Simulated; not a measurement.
Consider WC (space group P-6m2, No. 187; a = 2.922 Å, c = 2.846 Å; relaxed with 0.1 eV smearing). Axes: x lies along a and z along c of the hexagonal cell.

All numbers come from DFT with PBE, PAW potentials and a 420 eV plane-wave cutoff, no SOC.

Before the change:

```
Item                            Result
-----------------------------  -------
Shortest interatomic distance  2.207 Å
Pressure                       0.0 GPa
Band gap                          zero
```

Now apply this change: uniaxial strain ε_xx = −1.00 %, all other strain components held at zero; the atoms relax in the strained cell.

Predict the new energy relative to the base.

The energy rises by 2.4 meV/atom.

Predict the new shortest interatomic distance.

The shortest interatomic distance decreases by 0.008 Å (2.207 Å → 2.199 Å).

How does this affect the pressure?

The pressure (mean of the normal stresses, compression positive) goes from zero to 3.8 GPa.

What happens to the band gap?

The band gap stays zero.

No phonon test of stability was made. The final runs are not spin-polarised.
